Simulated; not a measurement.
A 73-atom cell of H interstitial in epsilon TaN, charge 0, off equilibrium (a step of a relaxation). Calculation: PBE, PAW (plane waves to 420 eV). 4×4×4 Γ-centred k-points, no spin polarisation. The relaxation began from host sites. No random moves were made, so the site's symmetry is held. Other starts of this defect can end lower.

```
73
Lattice="10.455 0.000 0.000 -5.227 9.054 0.000 0.000 0.000 8.764" Properties=species:S:1:pos:R:3 pbc="T T T"
Ta     0.000     0.000     0.000
Ta     0.000     3.018     1.461
Ta     2.614     1.509     1.461
N     -1.026     1.776     0.000
N      2.051     0.000     0.000
N      1.588     2.751     0.000
Ta     0.000     0.000     2.921
Ta     0.000     3.018     4.382
Ta     2.614     1.509     4.382
N     -1.026     1.776     2.921
N      2.051     0.000     2.921
N      1.588     2.751     2.921
Ta     0.000     0.000     5.843
Ta     0.000     3.018     7.303
Ta     2.614     1.509     7.303
N     -1.026     1.776     5.843
N      2.051     0.000     5.843
N      1.588     2.751     5.843
Ta    -2.614     4.527     0.000
Ta    -2.614     7.545     1.461
Ta     0.000     6.036     1.461
N     -3.639     6.303     0.000
N     -0.562     4.527     0.000
N     -1.026     7.277     0.000
Ta    -2.614     4.527     2.921
Ta    -2.614     7.545     4.382
Ta     0.000     6.036     4.382
N     -3.639     6.303     2.921
N     -0.562     4.527     2.921
N     -1.026     7.277     2.921
Ta    -2.614     4.527     5.843
Ta    -2.614     7.545     7.303
Ta     0.000     6.036     7.303
N     -3.639     6.303     5.843
N     -0.562     4.527     5.843
N     -1.026     7.277     5.843
Ta     5.227     0.000     0.000
Ta     5.227     3.018     1.461
Ta     7.841     1.509     1.461
N      4.202     1.776     0.000
N      7.279     0.000     0.000
N      6.815     2.751     0.000
Ta     5.227     0.000     2.921
Ta     5.227     3.018     4.382
Ta     7.841     1.509     4.382
N      4.202     1.776     2.921
N      7.279     0.000     2.921
N      6.815     2.751     2.921
Ta     5.227     0.000     5.843
Ta     5.227     3.018     7.303
Ta     7.841     1.509     7.303
N      4.202     1.776     5.843
N      7.279     0.000     5.843
N      6.815     2.751     5.843
Ta     2.614     4.527     0.000
Ta     2.614     7.545     1.461
Ta     5.227     6.036     1.461
N      1.588     6.303     0.000
N      4.665     4.527     0.000
N      4.202     7.277     0.000
Ta     2.614     4.527     2.921
Ta     2.614     7.545     4.382
Ta     5.227     6.036     4.382
N      1.588     6.303     2.921
N      4.665     4.527     2.921
N      4.202     7.277     2.921
Ta     2.614     4.527     5.843
Ta     2.614     7.545     7.303
Ta     5.227     6.036     7.303
N      1.588     6.303     5.843
N      4.665     4.527     5.843
N      4.202     7.277     5.843
H      1.947     3.372     1.461
```

Which atoms (counted from 1) feel the largest forces, and how much energy is released by the end of this relaxation?


| atom | Fx | Fy | Fz | size (eV/Å) |
|---|---|---|---|---|
| H73 | 1.51 | 2.62 | 0.00 | 3.03 |
| Ta2 | -1.60 | -0.37 | 0.00 | 1.64 |
| Ta3 | 0.48 | -1.57 | 0.00 | 1.64 |
| N6 | -0.49 | -0.84 | -1.04 | 1.42 |
| N12 | -0.49 | -0.84 | 1.04 | 1.42 |
Relaxation lowers the energy by 1.06 eV.
